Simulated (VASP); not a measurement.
# HfC: energy against strain

HfC (rock salt, Fm-3m, 12.546 Å³/atom and stress up to 0.09 GPa in the relaxed cell, cube axes along x, y and z) under an equal strain ε along x and y, with z held. PBE in VASP (plane waves, PAW), 600 eV, 16×16×16 Γ-centred mesh, Methfessel-Paxton smearing 0.10 eV; ions are relaxed, or left where forces stay under 0.02 eV/Å, within the symmetry of each cell.

Here s stands for strain and y for E less E0.

```
strain (%)  E less E0 (meV/atom)
----------  --------------------
-3.00                          ?
-1.50                      11.29
-1.00                       4.95
-0.50                       1.23
0.00                        0.00
0.50                        1.13
1.00                        4.53
1.50                       10.08
```

Fit y against s with a parabola, and predict the withheld value at s = -3.00.

Least squares gives y = -0.007 - 0.3264·s + 4.7510·s². Residuals (row less fit): 0.118, -0.120, -0.114, 0.007, 0.112, 0.112, -0.113; standard error 0.141 (degrees of freedom: 4). Twice the quadratic coefficient over the volume, 2 × 4.7510 meV × 10⁴ × 0.1602 / 12.546 Å³, is the elastic constants 2(C11 + C12) = about 1200 GPa. At the withheld row, y = -0.007 - 0.3264 × (-3.0) + 4.7510 × (-3.0)² = 43.731 meV/atom. The calculation gives 47.57 meV/atom, 3.839 meV/atom above the prediction (8.1 % of the range of y in the table). The row lies outside the fitted rows, so this is an extrapolation. From the scatter of the fitted rows alone, a prediction at this place has a standard error of 0.539 meV/atom, so the miss is 7.1 times that.

A polynomial of degree 3 through the 12 other runs of the series gives 47.30 there, so most of the miss is curvature that the fit leaves out. In a metal these values are sensitive to mesh and smearing; energies are taken to zero smearing, stresses follow the free energy. Rows are the converged runs of the series near zero and its far end, less any whose ions stayed unrelaxed beside relaxed ones; series whose fitted rows scatter by over a few per cent of the range, as at a crossing or softening among them, aren't shown in this form. Most that stay on the fit to the last digits aren't either.
